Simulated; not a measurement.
Consider a periodic stack without vacuum, cubic LaNiO3 (0 0 1) on tetragonal KNbO3 (0 0 1) (film strained to the substrate, started from cuts of the bulks and a machine-learned relaxation; slabs K4Nb4O12 and Ni3O8La2, which can lie off the formulas): substrate slab K4Nb4O12, film Ni3O8La2, surface cells [[0, 1], [-1, 0]] and [[0, 1], [-1, 0]], film strained by +4.1 and +4.1 %, outermost planes KO/NbO and NiO/NiO as cut, which need not be the usual terminations and can put a slab off its formula. Its relaxed structure:

```xyz
33
Lattice="3.9930 0.0001 0.0629 0.0001 3.9931 -0.0266 -0.5489 -1.8571 25.8845" Properties=species:S:1:pos:R:3 pbc="T T T"
K      2.3714     1.5491     0.8372
Nb     0.3738    -0.4667     2.8525
O      0.2955     1.6069     3.0148
O      2.2962    -0.3844     3.0598
O      0.3562    -0.4307     0.9910
K      2.3037     1.5809     5.0059
Nb     0.3034    -0.4273     6.9902
O      0.2180     1.6447     7.1554
O      2.2187    -0.3450     7.1999
O      0.2795    -0.3900     5.1282
K      2.2295     1.6401     9.1607
Nb     0.2307    -0.3082    11.1442
O      0.1441     1.6231    11.3183
O      2.1417    -0.3796    11.3434
O      0.2004    -0.3614     9.2820
K      2.1738     1.6612    13.2996
Nb     0.2340    -0.3279    15.3089
O      0.0328     1.6742    15.6297
O      2.0637    -0.3190    15.3478
O      0.1086    -0.3427    13.4329
Ni    -0.0457     1.6958    17.5615
O     -0.0109    -0.3250    17.4547
O      1.9587     1.7423    17.8961
La     1.9317    -0.2343    19.3255
Ni    -0.0998     1.7213    21.2294
O     -0.0936    -0.3897    21.1454
O      1.8984     1.7214    21.2814
O     -0.0657     1.3994    19.3901
La     1.8678    -0.2786    23.1393
Ni    -0.1571     1.7035    24.9255
O     -0.1522    -0.3844    24.6884
O      1.8427     1.6986    24.7120
O     -0.1283     1.4170    23.0559
```

The structure was first relaxed with a machine-learned potential and then with PBE; the result is one local minimum, with the in-plane cell held and forces under 0.04 eV/Å; the film can end far from its bulk form.

These are PBE (plane waves to 420 eV, PAW) values and carry that method's errors. No spin–orbit coupling; the runs are not spin-polarised; PBE gaps are too small against experiment. Its k-point mesh 8×8×1, Fermi–Dirac width 0.05 eV.

Question: Work out from the relaxed coordinates above the interface area, the period, the heights between the slabs at the two interfaces, and the number and mean length of the K–Ni, K–O, Ni–O and Nb–Ni contacts across them (within 1.22 times the sum of covalent radii).

Answer: The interface area comes out as 15.9 Å². The period is 25.88 Å and the heights between the nearest atoms of the two slabs at the two interfaces comes out as 1.81 and 1.75 Å. The K–Ni contacts across the interfaces within 1.22 times the sum of covalent radii comes out as 4, mean 3.32 Å and the K–O contacts across the interfaces within 1.22 times the sum of covalent radii is 4, mean 2.83 Å. The Ni–O contacts across the interfaces within 1.22 times the sum of covalent radii is 2, mean 1.93 Å and the Nb–Ni contacts across the interfaces within 1.22 times the sum of covalent radii is 2, mean 3.03 Å.
